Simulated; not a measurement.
For α-quartz-type GeO2 (metastable phase), LDA (plane waves, PAW) gives:

```
Quantity                                                          Value
---------------------------------------------------------  ------------
equilibrium lattice constant a                                  4.890 Å
c axis length                                                   5.615 Å
cohesive energy                                            5.95 eV/atom
band gap at the measured cell (atoms relaxed with PBEsol)       3.28 eV
```

Q: What does PBE0 (plane waves, PAW) give for the same quantities?

A: 
- lattice constant a: 5.060 Å (rises by 3.5 %)
- lattice parameter c: 5.698 Å (grows by 1.5 %)
- cohesive energy: 4.73 eV/atom (decreases by 1.22 eV/atom)
- band gap at the measured cell (atoms relaxed with PBEsol): 6.06 eV (increases by 2.78 eV)

For comparison: lattice constant a 4.987 Å (measured, temperature not stated, no zero-point or thermal correction; as tabulated in Saito and Ono (2011), arXiv:1008.4998); lattice parameter c 5.652 Å (measured, temperature not stated, not corrected to a static lattice; as tabulated in Saito and Ono (2011), arXiv:1008.4998).

Changes are worked out from the printed values.

Unless a cell is named, each level is at its own relaxed cell (LDA 12.92, PBE0 14.04 Å³/atom).

Spin–orbit coupling is included only where a level's name says +SOC; with heavier elements it mostly lowers gaps and can invert bands. Density-functional gaps are differences of (generalised) Kohn–Sham levels.

The program's density-functional and Hartree–Fock values are scalar-relativistic unless marked +SOC, with PAW data made under PBE.
